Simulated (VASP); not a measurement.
## ZnO: shear stress against shear

ZnO (wurtzite, P6_3mc, 12.401 Å³/atom and stress up to 0.16 GPa in the relaxed cell, c along z) under an engineering shear γ in the xy plane. PBE in VASP (plane waves, PAW), 600 eV, 12×12×6 Γ-centred mesh, Gaussian smearing 0.05 eV; ions are relaxed, or left where forces stay under 0.02 eV/Å, within the symmetry of each cell. Stress is positive for a compressed cell.

Here s stands for strain and y for shear stress.

| strain (%) | shear stress (GPa) |
|---|---|
| 0.00 | 0.00 |
| 0.50 | -0.21 |
| 1.00 | -0.40 |
| 1.50 | -0.60 |
| 3.00 | ? |

Taking a straight line for y over the 4 complete rows: Means: s 0.75000, y -0.302. About the means, the sum of products is -0.49750 and the sum of squares of s is 1.2500; the slope is their ratio. Least squares gives y = -0.004 - 0.3980·s. Residuals (row less fit): 0.004, -0.007, 0.002, 0.001; standard error 0.006 (degrees of freedom: 2). The slope gives the elastic constant C66 = 39.8 ± 0.5 GPa (± standard error of the fit, which holds the terms cut off).

**Question.** What does the fit predict for y at s = 3.00, and how far is the calculated value from it?

**Answer.** y = -0.004 - 0.3980 × 3.0 = -1.198 GPa. The calculation gives -1.21 GPa, 0.012 GPa below the prediction (1.0 % of the range of y in the table). The row lies outside the fitted rows, so this is an extrapolation. The scatter of the fitted rows lies at the last printed digit.

Rows are the converged runs of the series near zero and its far end, less any whose ions stayed unrelaxed beside relaxed ones; series whose fitted rows scatter by over a few per cent of the range, as at a crossing or softening among them, aren't shown in this form. Most that stay on the fit to the last digits aren't either.
